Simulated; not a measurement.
Where the default PAW files enter, the runs use the earlier of the program's two default sets.

Tunnelling through a barrier is set by its complex band structure: the current falls as exp(−2κd) with the smallest κ.

Data:

```
CELL_PARAMETERS angstrom
      3.76949     0.00000     0.00000
     -1.88475     3.26448     0.00000
      0.00000     0.00000    15.96088
ATOMIC_POSITIONS crystal
  Ga 0.33333 0.66667 0.17343
  Ga 0.66667 0.33333 0.82657
  Ga 0.66667 0.33333 0.67343
  Ga 0.33333 0.66667 0.32657
  Se 0.33333 0.66667 0.59959
  Se 0.66667 0.33333 0.40041
  Se 0.66667 0.33333 0.09959
  Se 0.33333 0.66667 0.90041
```

Space group of this cell: P6_3/mmc. The cell was relaxed by PBE-D3(BJ).

Transport runs along the normal of the first two printed cell vectors, the (001) plane of the conventional cell.

No gap correction and no spin-orbit coupling; mid-gap is the computed energy nearest the middle.

**Question.** Predict the band gap and the smallest decay constant κ at mid-gap from r2SCAN.

**Answer.** Gap 1.36 eV on a 12×12×2 mesh; κ = 0.101 1/Å, at the zone centre.
